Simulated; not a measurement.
## Response to strain in Bi

Consider Bi (space group R-3m, No. 166; a = 4.520 Å, c = 12.048 Å (hexagonal axes); layered; relaxed with 0.1 eV smearing). Axes: x lies along a and z along c of the hexagonal cell.

Strains are applied to the cell and any free atomic positions relax; under biaxial strain the out-of-plane vector relaxes too.

Calculations: r2SCAN+rVV10, scalar-relativistic without spin-orbit coupling, earlier PAW set.

Notes on the quantities. pressure: mean of the normal stresses, compression positive; energy relative to the base: free energy F.

| change | pressure | energy relative to the base | shortest interatomic distance | space group |
|---|---|---|---|---|
| base | 0.0 GPa | 0 meV/atom | 3.069 Å | R-3m (No. 166) |
| biaxial strain +0.33 %, plane normal [001], relaxed out of plane | -0.2 GPa | +0.2 meV/atom | 3.073 Å | R-3m (No. 166) |
| isotropic strain +5.10 % | (withheld) | (withheld) | 3.141 Å | R-3m (No. 166) |
| uniaxial strain ε_xx = −3.93 % | 1.8 GPa | +14 meV/atom | 3.044 Å | C2/m (No. 12) |
| uniaxial strain ε_yy = −1.05 % | 0.5 GPa | +0.9 meV/atom | 3.060 Å | C2/m (No. 12) |
| uniaxial strain ε_yy = +0.83 % | -0.3 GPa | +0.6 meV/atom | 3.073 Å | C2/m (No. 12) |

Problem. Fill in the withheld entries from the trend.

Solution. 
- isotropic strain +5.10 %, pressure: -3.9 GPa
- isotropic strain +5.10 %, energy relative to the base: +80 meV/atom

No phonon test of stability was made.
